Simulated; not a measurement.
# I on the 1x1 (0001) surface of hcp Co, ferromagnetic, one in a 2x2 cell, started at the site 'hollow Co-Co-Co'

Level of theory: PBE (plane waves to 420 eV, PAW).

Slab: 17 atoms, 6.0 Å thick at the start under the adsorbate (thin: gaps and levels are the slab's own); k 7x7x1, smearing 0.1 eV, dipole-corrected; 8 atoms held, the rest relaxed; held to the start's symmetry, so lower structures may exist; spin-polarised, no spin-orbit, no U, no dispersion correction. At the end it is bonded to 3 Co. In PBE it is, or lies within 0.03 eV of, the lowest of the starts that converged.

adsorption energy against ½ I2(g): -1.88 eV
work function of the top face: 4.34 eV
change of the work function: -0.63 eV
change of the step from the bottom to the top vacuum level, against the clean slab: -0.62 eV
energy released by relaxation: 0.030 eV
height of the binding atom over the mean of the host atoms within 0.3 Å of the top one: 221.8 pm
magnetic moment of the cell: 26.63 μB
nearest host atoms of the binding atom: Co at 2.64 Å, Co at 2.64 Å, Co at 2.64 Å
largest move of a host atom: 0.05 Å
cost: very roughly 9 core-minutes

A negative adsorption energy means that the adsorbate is more stable on the surface than in its reference.
